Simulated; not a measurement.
By hand: surface energy of the Ga2O3(100) slab, the mean of its two faces

Subject: the surface energy of the Ga2O3(100) slab, the mean of its two faces. Reaction: 4 Ga2O3 (C2/m) → cell A.

A: a slab of Ga2O3 (C2/m) cut along (100), 20 atoms, rectangular cell of 3.08 × 5.88 Å (18.1 Å²), symmetry P2₁/m, 10.2 Å thick under 16 Å of vacuum, in-plane vectors held at the crystal's; planes from bottom to top: GaO2 | Ga | O2 | Ga | GaO2 × 2 | Ga | O2 | Ga | GaO2; all atoms within 0.5 Å of the crystal's sites, so no reconstruction; spin state with PBE: run without spin.

The program with PAW potentials; structures come from PBE relaxations, nuclei static, no net charge. The program runs with its default PAW set. Other levels take these structures. The lattices are those relaxed with PBE, so at other levels the solids can be strained, which adds to the spread. Larger cells are relaxed from a start prepared with the learned potential CHGNet till forces fall under 0.03 eV/Å, which some starts already meet. A dispersion term (D3(BJ), or D4 for r2SCAN) was computed beside these levels and is taken off wherever the name lacks it.

Total energies of the cells in eV, at zero smearing width. They compare only within one column; the weights balance every element.

```tsv
cell	atoms	weight	PBE	LDA
A: Ga2O3(100) slab	20	+1	-37079.19243	-36325.38169
Ga2O3 (C2/m)	10	−2	-18540.11902	-18163.60666
```

PBE: (-37079.19243) − 2 × (-18540.11902) = 1.0456 eV; dividing by 2 × 18.122 Å² and converting at 16.022 J/m² per eV/Å² gives 0.46 J/m².

LDA: (-36325.38169) − 2 × (-18163.60666) = 1.8316 eV; dividing by 2 × 18.122 Å² and converting at 16.022 J/m² per eV/Å² gives 0.81 J/m².
